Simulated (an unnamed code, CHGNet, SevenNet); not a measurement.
## GaS (P6₃/mmc, No. 194; start mp-556742): c axis length by level of theory

No measured value is used here. In this layered cell the Ga atoms of neighbouring layers lie above one another. It isn't the common β-GaS, which has the same space group but stacks Ga above S.

**Question.** Put these levels in order of the c axis length that they give for GaS (P6₃/mmc, No. 194; start mp-556742), smallest first: CHGNet 0.3.0 (CHGNet), PBE (unnamed code), PBE-D3(BJ) (unnamed code), SevenNet-0 (SevenNet).

**Answer.** PBE-D3(BJ) (15.328 Å), CHGNet 0.3.0 (15.799 Å), SevenNet-0 (17.404 Å), PBE (17.823 Å)

SevenNet-0, CHGNet 0.3.0, PBE, PBE-D3(BJ): the relaxation could not lower the start's symmetry, so the cell can be a saddle point above a distorted one. The unnamed code's density-functional and Hartree–Fock values are scalar-relativistic unless marked +SOC, with PAW data made under PBE.

Machine-learned potentials (CHGNet 0.3.0, SevenNet-0) are trained on DFT data, which may include these solids.

A start named mp-… is a Materials Project structure, which can be a computed phase never made.
